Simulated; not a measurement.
# CsSnI3: element substitutions

The reference is CsSnI3 in the cubic perovskite structure (space group Pm-3m, No. 221).

```
CELL_PARAMETERS angstrom
      6.13043     0.00000     0.00000
      0.00000     6.13043     0.00000
      0.00000     0.00000     6.13043
ATOMIC_POSITIONS crystal
  Cs 0.00000 0.00000 0.00000
  Sn 0.50000 0.50000 0.50000
  I  0.00000 0.50000 0.50000
  I  0.50000 0.50000 0.00000
  I  0.50000 0.00000 0.50000
```

Each row replaces one element on all its sites; cell and atoms are relaxed.

Levels (PAW): PBEsol (420 eV, no SOC); r2SCAN (500 eV, no SOC).

Band gaps by level, all at the geometries relaxed with PBEsol:

| case | PBEsol | r2SCAN |
|---|---|---|
| base | 0.10 eV | 0.24 eV |
| Sn → Re | zero | zero |
| Cs → Na | zero | 0.12 eV |

The CsReI3 cell holds one Re atom, so its spin-polarised runs allow only ferromagnetic order; antiferromagnetic orders were not tried and could change its gap. Single points use the geometry relaxed with PBEsol. With I present, leaving out spin-orbit coupling can change the band edges. No phonon test of stability was made. As relaxed here, CsReI3 and NaSnI3 are hypothetical phases, not in the database extracts checked. Spin-polarised in the final run: PBEsol CsReI3 and r2SCAN CsReI3; the other runs are not. Many cubic perovskites are stable only at high temperature; tilts and polar distortions were not tested. A zero or small gap of CsSnI3 and NaSnI3 can be the functional's error rather than a property of the material.
